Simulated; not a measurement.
The reference is LiNbO$_{3}$ (space group R3c, No. 161).

```
LiNbO3
1.0
    2.56733     1.48225     4.60804
   -2.56733     1.48225     4.60804
    0.00000    -2.96450     4.60804
Li Nb O
2 2 6
Direct
  0.28078   0.28078   0.28078
  0.78078   0.78078   0.78078
  0.99839   0.99839   0.99839
  0.49839   0.49839   0.49839
  0.10932   0.35998   0.71863
  0.71863   0.10932   0.35998
  0.35998   0.71863   0.10932
  0.21863   0.85998   0.60932
  0.85998   0.60932   0.21863
  0.60932   0.21863   0.85998
```

Cartesian axes are those of the cell as printed.

Method: DFT with PBEsol, PAW potentials and a 420 eV plane-wave cutoff, without spin-orbit coupling.

Perturbation: uniaxial strain ε_xx = −0.75 %, all other strain components held at zero, atoms relaxed at fixed cell.

### Question
What happens to the stress and energy relative to the base?

### Answer
The stress (xx, yy, zz, yz, xz, xy; compression positive) comes out as (1.52, 0.47, 0.55, 0.06, 0.00, 0.00) GPa; the energy goes up by 0.4 meV/atom.

No phonon test of stability was made.
